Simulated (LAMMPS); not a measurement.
Quenches with several potentials: a melt of C (diamond structure), cooled from 5500 K to 300 K at 5e+13 K/s, at a fixed density of 2.0 g/cm³. The cells hold 64 atoms (CH.airebo), 216 (MEAM SiC.meam, C.lcbop, CH.rebo) or 512 (the other three), with one quench each, so small differences between rows may come from cell size or chance.

The levels:
- C.lcbop: classical MD, pair style lcbop, file C.lcbop (LAMMPS); Los and Fasolino, Phys Rev B 68, 024107 (2003)
- CH.airebo: classical MD, pair style airebo 3.0 1 1, file CH.airebo (LAMMPS); Stuart, Tutein and Harrison, J Chem Phys, 112, 6472-6486 (2000)
- CH.rebo: classical MD, pair style rebo, file CH.rebo (LAMMPS)
- MEAM SiC.meam: classical MD, pair style meam, file SiC.meam (LAMMPS)
- SiC.gw: classical MD, pair style gw, file SiC.gw (LAMMPS)
- SiCGe.tersoff-Si(D)-C: classical MD, pair style tersoff, file SiCGe.tersoff (SiCGe.tersoff-Si(D)-C) (LAMMPS); Tersoff, Phys Rev B, 39, 5566 (1989)
- SiC_Erhart-Albe.tersoff: classical MD, pair style tersoff, file SiC_Erhart-Albe.tersoff (LAMMPS); Erhart and Albe, Phys Rev B, 71, 035211 (2005)

| potential | state | density | coordination number | most common C-C-C angle | energy above the crystal | rough cost (ms per atom and simulated ps) |
|---|---|---|---|---|---|---|
| MEAM SiC.meam | glass | 2.00 g/cm³ (one sample) | 4.85 (counted to 2.18 Å) | at the 3° bin centred on 106.5°, after smoothing over three bins (mean of all 103°) | 1.137 eV/atom | 10 to 30 |
| C.lcbop | glass | 2.00 g/cm³ (one sample) | 2.96 (counted to 1.98 Å) | at the 3° bin centred on 118.5°, after smoothing over three bins (mean of all 120°) | 0.363 eV/atom | 10 to 30 |
| CH.airebo | glass | 2.00 g/cm³ (one sample) | 2.97 (counted to 1.94 Å) | at the 3° bin centred on 115.5°, after smoothing over three bins (mean of all 119°) | 0.331 eV/atom | 30 to 100 |
| CH.rebo | glass | 2.00 g/cm³ (one sample) | 3.04 (counted to 1.90 Å) | at the 3° bin centred on 115.5°, after smoothing over three bins (mean of all 118°) | 0.455 eV/atom | 3 to 10 |
| SiC.gw | glass | 2.00 g/cm³ (one sample) | 3.76 (counted to 2.26 Å) | at the 3° bin centred on 109.5°, after smoothing over three bins (mean of all 110°) | - | 3 to 10 |
| SiCGe.tersoff-Si(D)-C | glass | 2.00 g/cm³ (one sample) | 3.04 (counted to 1.98 Å) | at the 3° bin centred on 118.5°, after smoothing over three bins (mean of all 118°) | 0.404 eV/atom | 3 to 10 |
| SiC_Erhart-Albe.tersoff | glass | 2.00 g/cm³ (one sample) | 3.00 (counted to 1.98 Å) | at the 3° bin centred on 118.5°, after smoothing over three bins (mean of all 118°) | 0.339 eV/atom | 3 to 10 |

Costs are rough: whole-run CPU time with set-up and analysis, from shared machines, in bands a factor of about three wide.

Caution: the potential MEAM SiC.meam is made for SiC, not for the elements.

Caution: at ambient pressure real C sublimes or decomposes before or as it melts, so this liquid is the model's.

Caution (rows C.lcbop; CH.airebo; SiCGe.tersoff-Si(D)-C; SiC_Erhart-Albe.tersoff): the crystal lost its order only once it was widened to this density. With C.lcbop the energy then fell at nearly the same slope throughout the cooling, with no clear sign of freezing, so its threefold network may have formed ahead of the quench and not from a true liquid.

Caution: the potential SiC.gw is made for SiC, not for the elements.
